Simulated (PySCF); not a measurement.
PySCF 2.14.0, B3LYP/def2-tzvp: Ba(F)(OMe) (C[O][Ba][F]), 7 atoms. The geometry is a generated start, not checked to be a minimum at this level.

```json
{
  "task": "energy and gradient",
  "method": "b3lyp",
  "basis": "def2-tzvp",
  "mol.max_memory": "7000 MB",
  "mf.init_guess": "minao (default)",
  "mf.DIIS": "CDIIS (default)",
  "mf.diis_space": "8 (default)",
  "mf.conv_tol": "1e-09 (default)",
  "mf.grids.level": "3 (default)",
  "effective_core_potentials": "those of the basis set, past Kr",
  "basis functions (reference run)": "151",
  "grid points (reference run)": "95816"
}
```

```xyz
7

Ba    -1.1843     0.3546     2.1313
F     -2.3002     1.2816     0.6727
O      0.6178    -0.4980     0.7564
C      0.6804    -0.3104    -0.6006
H      0.7436     0.7523    -0.8836
H      1.6053    -0.8009    -0.9407
H     -0.1625    -0.7791    -1.1355
```
Charge 0, spin multiplicity 1.

The reference run uses exact four-centre integrals. Each setting ran once; only counts and results are compared.

Settings tried, all else as in the reference:
- density fitting, auxbasis = def2-universal-jfit
- density fitting
- density fitting of J alone, exact K
- density fitting, auxbasis = autoaux

Which of these stay within 0.10 meV/atom in energy, 1.0 meV/Å in forces (largest component) of the reference run?

Within it: density fitting, auxbasis = autoaux. Outside: density fitting; density fitting of J alone, exact K; density fitting, auxbasis = def2-universal-jfit.

```tsv
setting	energy against the reference	difference in forces (largest component)
density fitting, auxbasis = autoaux	+0.019 meV/atom	0.11 meV/Å
density fitting	−0.24 meV/atom	3.4 meV/Å
density fitting of J alone, exact K	−0.39 meV/atom	3.4 meV/Å
density fitting, auxbasis = def2-universal-jfit	+14 meV/atom	4.9 meV/Å
```

Total energies are compared; such shifts often cancel in part in energy differences. def2-universal-jfit is made for Coulomb alone and misses functions that exchange needs. Also tried and not ranked: density fitting, auxbasis = def2-universal-jkfit (same energy as a listed run); COSX exchange (sgx_fit, pjs) with fitted J, mf.with_df.grids_level_i = 1, mf.with_df.grids_level_f = 1 (gradient came out as NaN); COSX exchange (sgx_fit, pjs) with fitted J, mf.with_df.grids_level_i = 1, mf.with_df.grids_level_f = 2 (default) (gradient came out as NaN); COSX exchange (sgx_fit, pjs) with fitted J, mf.with_df.grids_level_i = 1, mf.with_df.grids_level_f = 3 (gradient came out as NaN); COSX exchange (sgx_fit, pjs) with fitted J, mf.with_df.grids_level_i = 1, mf.with_df.grids_level_f = 4 (gradient came out as NaN). The tolerance is a choice made for this comparison.
